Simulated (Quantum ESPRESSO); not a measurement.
# Refining one setting for a (001) slab of PtTe2 (cut from a parent of space group no. 164; 3 atoms in the cell)

```yaml
crystal:
  lattice:
    - [4.03000, 0.00000, 0.00000]
    - [-2.01500, 3.49008, 0.00000]
    - [0.00000, 0.00000, 16.65180]
  atoms:
    - { symbol: Te, position: [0.32704, 0.65852, 0.58035] }
    - { symbol: Te, position: [0.67387, 0.34200, 0.41804] }
    - { symbol: Pt, position: [0.99910, 0.99948, 0.50161] }
```

Computed with PBE, GBRV 1.5 ultrasoft (PBE) pseudopotentials (plane waves; Quantum ESPRESSO).

The starting cell has typed, rounded lattice constants, without a prior relaxation at this level. The slab is cut from that crystal, and its faces are unrelaxed. Its atoms were displaced at random. Spin-orbit coupling is off. Spin polarisation is off, though cut faces can carry moments; a gap of a slab can lie between surface states. The gap is read on the mesh points only and still shifts from mesh to mesh, so it is not converged.

Held fixed: ecutwfc = 40 Ry; ecutrho = 320 Ry; occupations = smearing; smearing = fermi-dirac; degauss = 0.0036749 Ry; mixing_mode = local-TF; potentials = {Te: te_pbe_v1.uspp.F.UPF, Pt: pt_pbe_v1.4.uspp.F.UPF}; conv_thr = 1e-10 Ry; mixing_beta = 0.4.

One setting was refined from run 1 to run 12; energies are per atom, relative to the last run.

| run | ΔF (meV/atom) | largest force (eV/Å) | gap on the mesh (eV) | k-points | plane waves |
|---|---|---|---|---|---|
| 1 | 2588.4 | 3.794 | – | 1 | 6789 |
| 2 | -136.4 | 0.667 | 1.599 | 4 | 6789 |
| 3 | -38.0 | 0.733 | 1.019 | 5 | 6789 |
| 4 | 19.6 | 0.867 | 0.746 | 10 | 6789 |
| 5 | 16.9 | 0.877 | 0.748 | 13 | 6789 |
| 6 | 2.7 | 0.856 | 0.960 | 20 | 6789 |
| 7 | -1.39 | 0.862 | 0.887 | 25 | 6789 |
| 8 | -0.73 | 0.868 | 0.779 | 34 | 6789 |
| 9 | 0.05 | 0.869 | 0.850 | 61 | 6791 |
| 10 | -0.03 | 0.869 | 0.729 | 85 | 6789 |
| 11 | 0.01 | 0.869 | 0.757 | 113 | 6811 |
| 12 | 0.00 | 0.869 | 0.729 | 181 | 6805 |

The meshes are unshifted, n × n × 1, and the table counts the k-points left after time reversal, the only symmetry used. Work out from these counts which K_POINTS settings were run.

K_POINTS, from run 1 to run 12: automatic 1 1 1 0 0 0, automatic 2 2 1 0 0 0, automatic 3 3 1 0 0 0, automatic 4 4 1 0 0 0, automatic 5 5 1 0 0 0, automatic 6 6 1 0 0 0, automatic 7 7 1 0 0 0, automatic 8 8 1 0 0 0, automatic 11 11 1 0 0 0, automatic 13 13 1 0 0 0, automatic 15 15 1 0 0 0, automatic 19 19 1 0 0 0.
